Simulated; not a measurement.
**bcc Nb (1 1 0) on wurtzite AlN (0 0 1) (film strained to the substrate, started from cuts of the bulks and a machine-learned relaxation; slabs Al54N54 and Nb40, which can lie off the formulas)**

A periodic stack without vacuum, bcc Nb (1 1 0) on wurtzite AlN (0 0 1) (film strained to the substrate, started from cuts of the bulks and a machine-learned relaxation; slabs Al54N54 and Nb40, which can lie off the formulas): substrate slab Al54N54, film Nb40, surface cells [[-4, 1], [-1, -2]] and [[5, 5], [-3, -1]], film strained by -1.7 and +0.3 %, outermost planes N/Al and Nb/Nb as cut, which need not be the usual terminations and can put a slab off its formula.

The start was prepared with a machine-learned potential, and the result is one local minimum, with the in-plane cell held and forces under 0.04 eV/Å; the film can end far from its bulk form.

Computed with PBE (plane waves to 420 eV, PAW). Spin–orbit coupling is left out; the runs are not spin-polarised; PBE gaps are too small against experiment. Its k-point mesh 2×5×1, Fermi–Dirac width 0.05 eV.

* **interface area**: 76.4 Å²
* **period**: 24.84 Å
* **heights between the nearest atoms of the two slabs at the two interfaces**: 2.34 and 1.73 Å
* **Al–Nb contacts across the interfaces within 1.22 times the sum of covalent radii**: 51, mean 3.10 Å
* **N–Nb contacts across the interfaces within 1.22 times the sum of covalent radii**: 15, mean 2.39 Å

```yaml
crystal:
  lattice:
    - [14.34383, -0.00127, -0.15146]
    - [-1.02534, 5.32283, -0.10791]
    - [-0.77403, -2.72280, 24.91549]
  atoms:
    - { symbol: Al, position: [0.65358, 0.65775, 0.06512] }
    - { symbol: Al, position: [0.76544, 0.21248, 0.06603] }
    - { symbol: Al, position: [0.43038, 0.54335, 0.06290] }
    - { symbol: Al, position: [0.54105, 0.10171, 0.06307] }
    - { symbol: Al, position: [0.20751, 0.43838, 0.06705] }
    - { symbol: Al, position: [0.31942, 0.98895, 0.06490] }
    - { symbol: Al, position: [0.98581, 0.32549, 0.06749] }
    - { symbol: Al, position: [0.09621, 0.88312, 0.06709] }
    - { symbol: Al, position: [0.87613, 0.76669, 0.06695] }
    - { symbol: Al, position: [0.77476, 0.61017, 0.16700] }
    - { symbol: Al, position: [0.88585, 0.16580, 0.16773] }
    - { symbol: Al, position: [0.55277, 0.49740, 0.16590] }
    - { symbol: Al, position: [0.66357, 0.05446, 0.16632] }
    - { symbol: Al, position: [0.33151, 0.38644, 0.16594] }
    - { symbol: Al, position: [0.44232, 0.94083, 0.16542] }
    - { symbol: Al, position: [0.10849, 0.27708, 0.16745] }
    - { symbol: Al, position: [0.22003, 0.83268, 0.16692] }
    - { symbol: Al, position: [0.99726, 0.72187, 0.16781] }
    - { symbol: N, position: [0.66113, 0.70636, 0.14125] }
    - { symbol: N, position: [0.77191, 0.26168, 0.14212] }
    - { symbol: N, position: [0.44032, 0.59273, 0.14069] }
    - { symbol: N, position: [0.55087, 0.15024, 0.14016] }
    - { symbol: N, position: [0.21705, 0.48427, 0.14393] }
    - { symbol: N, position: [0.32884, 0.03785, 0.14234] }
    - { symbol: N, position: [0.99327, 0.37298, 0.14393] }
    - { symbol: N, position: [0.10507, 0.92856, 0.14402] }
    - { symbol: N, position: [0.88258, 0.81771, 0.14320] }
    - { symbol: N, position: [0.76106, 0.52968, 0.03968] }
    - { symbol: N, position: [0.87088, 0.08131, 0.04054] }
    - { symbol: N, position: [0.54182, 0.42149, 0.03582] }
    - { symbol: N, position: [0.65196, 0.97673, 0.03704] }
    - { symbol: N, position: [0.31513, 0.30956, 0.04379] }
    - { symbol: N, position: [0.42861, 0.86229, 0.03990] }
    - { symbol: N, position: [0.09303, 0.20453, 0.04555] }
    - { symbol: N, position: [0.20399, 0.75751, 0.04513] }
    - { symbol: N, position: [0.98188, 0.64178, 0.04317] }
    - { symbol: Al, position: [0.67566, 0.78309, 0.26783] }
    - { symbol: Al, position: [0.78669, 0.33927, 0.26823] }
    - { symbol: Al, position: [0.45387, 0.67141, 0.26735] }
    - { symbol: Al, position: [0.56470, 0.22688, 0.26754] }
    - { symbol: Al, position: [0.23186, 0.56120, 0.26769] }
    - { symbol: Al, position: [0.34305, 0.11626, 0.26738] }
    - { symbol: Al, position: [0.00924, 0.45094, 0.26853] }
    - { symbol: Al, position: [0.12057, 0.00638, 0.26827] }
    - { symbol: Al, position: [0.89794, 0.89515, 0.26848] }
    - { symbol: Al, position: [0.79904, 0.73635, 0.36935] }
    - { symbol: Al, position: [0.91007, 0.29232, 0.36957] }
    - { symbol: Al, position: [0.57663, 0.62256, 0.36876] }
    - { symbol: Al, position: [0.68785, 0.17957, 0.36906] }
    - { symbol: Al, position: [0.35439, 0.51104, 0.36875] }
    - { symbol: Al, position: [0.46549, 0.06632, 0.36869] }
    - { symbol: Al, position: [0.13230, 0.40234, 0.36937] }
    - { symbol: Al, position: [0.24338, 0.95641, 0.36900] }
    - { symbol: Al, position: [0.02112, 0.84769, 0.36960] }
    - { symbol: N, position: [0.68485, 0.83098, 0.34449] }
    - { symbol: N, position: [0.79591, 0.38760, 0.34481] }
    - { symbol: N, position: [0.46283, 0.71831, 0.34418] }
    - { symbol: N, position: [0.57381, 0.27426, 0.34426] }
    - { symbol: N, position: [0.24066, 0.60816, 0.34464] }
    - { symbol: N, position: [0.35185, 0.16298, 0.34433] }
    - { symbol: N, position: [0.01825, 0.49907, 0.34522] }
    - { symbol: N, position: [0.12945, 0.05381, 0.34509] }
    - { symbol: N, position: [0.90707, 0.94366, 0.34507] }
    - { symbol: N, position: [0.78385, 0.65706, 0.24350] }
    - { symbol: N, position: [0.89481, 0.21328, 0.24415] }
    - { symbol: N, position: [0.56232, 0.54474, 0.24269] }
    - { symbol: N, position: [0.67301, 0.10096, 0.24294] }
    - { symbol: N, position: [0.34035, 0.43480, 0.24309] }
    - { symbol: N, position: [0.45153, 0.98930, 0.24256] }
    - { symbol: N, position: [0.11728, 0.32488, 0.24422] }
    - { symbol: N, position: [0.22883, 0.88043, 0.24384] }
    - { symbol: N, position: [0.00603, 0.76927, 0.24438] }
    - { symbol: Al, position: [0.69946, 0.90823, 0.46994] }
    - { symbol: Al, position: [0.81085, 0.46781, 0.47052] }
    - { symbol: Al, position: [0.47719, 0.79266, 0.46982] }
    - { symbol: Al, position: [0.58819, 0.34939, 0.46980] }
    - { symbol: Al, position: [0.25533, 0.68525, 0.47048] }
    - { symbol: Al, position: [0.36625, 0.23826, 0.47003] }
    - { symbol: Al, position: [0.03320, 0.57943, 0.47094] }
    - { symbol: Al, position: [0.14429, 0.13247, 0.47069] }
    - { symbol: Al, position: [0.92210, 0.02501, 0.47103] }
    - { symbol: Al, position: [0.82131, 0.87325, 0.57348] }
    - { symbol: Al, position: [0.93298, 0.43098, 0.57413] }
    - { symbol: Al, position: [0.59931, 0.74246, 0.57242] }
    - { symbol: Al, position: [0.71032, 0.30800, 0.57259] }
    - { symbol: Al, position: [0.37751, 0.62828, 0.57262] }
    - { symbol: Al, position: [0.48802, 0.18165, 0.57236] }
    - { symbol: Al, position: [0.15562, 0.52992, 0.57363] }
    - { symbol: Al, position: [0.26663, 0.07922, 0.57303] }
    - { symbol: Al, position: [0.04478, 0.98118, 0.57422] }
    - { symbol: N, position: [0.70706, 0.95656, 0.54643] }
    - { symbol: N, position: [0.81882, 0.52038, 0.54736] }
    - { symbol: N, position: [0.48538, 0.83443, 0.54651] }
    - { symbol: N, position: [0.59582, 0.39327, 0.54637] }
    - { symbol: N, position: [0.26444, 0.73094, 0.54746] }
    - { symbol: N, position: [0.37500, 0.28110, 0.54683] }
    - { symbol: N, position: [0.04212, 0.63143, 0.54794] }
    - { symbol: N, position: [0.15342, 0.18140, 0.54759] }
    - { symbol: N, position: [0.93067, 0.07895, 0.54819] }
    - { symbol: N, position: [0.80849, 0.78564, 0.44596] }
    - { symbol: N, position: [0.91926, 0.34203, 0.44628] }
    - { symbol: N, position: [0.58574, 0.66860, 0.44545] }
    - { symbol: N, position: [0.69723, 0.22741, 0.44568] }
    - { symbol: N, position: [0.36308, 0.55677, 0.44565] }
    - { symbol: N, position: [0.47435, 0.11161, 0.44547] }
    - { symbol: N, position: [0.14103, 0.45047, 0.44628] }
    - { symbol: N, position: [0.25202, 0.00317, 0.44595] }
    - { symbol: N, position: [0.03001, 0.89694, 0.44643] }
    - { symbol: Nb, position: [0.59935, 0.35395, 0.67524] }
    - { symbol: Nb, position: [0.49683, 0.85795, 0.67151] }
    - { symbol: Nb, position: [0.79271, 0.30170, 0.68153] }
    - { symbol: Nb, position: [0.69752, 0.83192, 0.68011] }
    - { symbol: Nb, position: [0.98068, 0.25086, 0.67631] }
    - { symbol: Nb, position: [0.88612, 0.77147, 0.67977] }
    - { symbol: Nb, position: [0.18014, 0.27138, 0.67022] }
    - { symbol: Nb, position: [0.07812, 0.74985, 0.67304] }
    - { symbol: Nb, position: [0.39113, 0.33787, 0.66934] }
    - { symbol: Nb, position: [0.28489, 0.80488, 0.66859] }
    - { symbol: Nb, position: [0.45095, 0.12464, 0.76309] }
    - { symbol: Nb, position: [0.34974, 0.61280, 0.76080] }
    - { symbol: Nb, position: [0.65031, 0.13152, 0.77274] }
    - { symbol: Nb, position: [0.55103, 0.63164, 0.76762] }
    - { symbol: Nb, position: [0.85009, 0.11438, 0.77597] }
    - { symbol: Nb, position: [0.75031, 0.62426, 0.77620] }
    - { symbol: Nb, position: [0.04883, 0.09445, 0.76912] }
    - { symbol: Nb, position: [0.94944, 0.60212, 0.77318] }
    - { symbol: Nb, position: [0.24843, 0.10046, 0.76136] }
    - { symbol: Nb, position: [0.14845, 0.59389, 0.76480] }
    - { symbol: Nb, position: [0.31103, 0.91020, 0.85561] }
    - { symbol: Nb, position: [0.21321, 0.40713, 0.85746] }
    - { symbol: Nb, position: [0.51014, 0.92113, 0.86118] }
    - { symbol: Nb, position: [0.41009, 0.41512, 0.85730] }
    - { symbol: Nb, position: [0.70901, 0.93715, 0.86992] }
    - { symbol: Nb, position: [0.60990, 0.43103, 0.86588] }
    - { symbol: Nb, position: [0.91298, 0.93148, 0.87018] }
    - { symbol: Nb, position: [0.81081, 0.43798, 0.87144] }
    - { symbol: Nb, position: [0.11501, 0.90996, 0.86048] }
    - { symbol: Nb, position: [0.01562, 0.41801, 0.86577] }
    - { symbol: Nb, position: [0.18505, 0.71861, 0.96010] }
    - { symbol: Nb, position: [0.08705, 0.20303, 0.95983] }
    - { symbol: Nb, position: [0.37311, 0.73590, 0.95267] }
    - { symbol: Nb, position: [0.28234, 0.23045, 0.95907] }
    - { symbol: Nb, position: [0.56650, 0.72504, 0.96076] }
    - { symbol: Nb, position: [0.46869, 0.22798, 0.95073] }
    - { symbol: Nb, position: [0.76941, 0.75534, 0.96612] }
    - { symbol: Nb, position: [0.66704, 0.24048, 0.96581] }
    - { symbol: Nb, position: [0.98245, 0.72000, 0.95797] }
    - { symbol: Nb, position: [0.87384, 0.24200, 0.96142] }
```
